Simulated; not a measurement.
Input:

```xyz
8
Lattice="4.7891 0.0000 0.0000 0.0000 4.7891 0.0000 0.0000 0.0000 4.7891" Properties=species:S:1:pos:R:3 pbc="T T T"
Si     0.7872     1.6074     3.1817
Si     1.6074     3.1817     0.7872
Si     3.1817     0.7872     1.6074
Si     4.0019     4.0019     4.0019
Os     4.1986     2.9850     1.8041
Os     2.9850     1.8041     4.1986
Os     1.8041     4.1986     2.9850
Os     0.5904     0.5904     0.5904
```

Method: PBE, rigid bands (plane waves, PAW, scalar-relativistic). Condition of this run: functional PBE, cell relaxed with it. Geometry: cell and atoms relaxed with PBE.

Task: What conductivity effective mass do dilute electrons have at 300 K?

Result: 2.0 mₑ.

Task: Predict the hole conductivity mass (n e² τ/σ) at 300 K, by direction if it differs.

Result: 1.13 mₑ.

Task: And the band gap?

Result: 0.50 eV at this level; semilocal functionals usually fall short of the measured gap.

Rigid bands, one relaxation time for all states, no polarons. Spin-orbit coupling is left out; with an element as heavy as Os it can shift the gap and change both masses.

Formula and space group known from diffraction (Crystallography Open Database), not checked to be the room-temperature form: OsSi (P2_13).
